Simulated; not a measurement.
WTe2 on PtS2 (PtS2 octahedral (1T); WTe2 trigonal-prismatic (1H), a metastable form; facing atoms over hollows or bridges; layers strained to one cell), space group P3m1.

The geometry comes from a PBE+D3(BJ) relaxation.

```yaml
crystal:
  lattice:
    - [3.54132, 0.00000, 0.00000]
    - [-1.77066, 3.06688, 0.00000]
    - [0.00000, 0.00000, 27.18000]
  atoms:
    - { symbol: S, position: [0.66667, 0.33333, 0.33242] }
    - { symbol: Pt, position: [0.00000, 0.00000, 0.37817] }
    - { symbol: S, position: [0.33333, 0.66667, 0.42381] }
    - { symbol: Te, position: [0.00000, 0.00000, 0.53397] }
    - { symbol: W, position: [0.66667, 0.33333, 0.60048] }
    - { symbol: Te, position: [0.00000, 0.00000, 0.66714] }
```

Method: HSE06 (plane waves to 420 eV, PAW). Spin–orbit coupling is left out; with elements this heavy it can move edges by tenths of an eV. Its k-point mesh 9×9×1, Fermi–Dirac width 0.01 eV. HSE06 ran on meshes of its own (9×9×1); its edges and gaps are taken over the mesh and over extra points off it, mostly where PBE has its edges. A dipole correction is on.

Q: List the levels next to the gap at (0.333, 0.333, 0.000) of this cell's own (folded) zone, from the top of the valence band (the table ends after a fixed count of bands, which can cut a degenerate set).

A: 
```json
[
 {"band": "v4", "E − E_v (eV)": "-2.956"},
 {"band": "v3", "E − E_v (eV)": "-2.904"},
 {"band": "v2", "E − E_v (eV)": "-2.217"},
 {"band": "v1", "E − E_v (eV)": "0.000"},
 {"band": "c1", "E − E_v (eV)": "1.096"},
 {"band": "c2", "E − E_v (eV)": "1.135"},
 {"band": "c3", "E − E_v (eV)": "1.480"},
 {"band": "c4", "E − E_v (eV)": "2.703"}
]
```
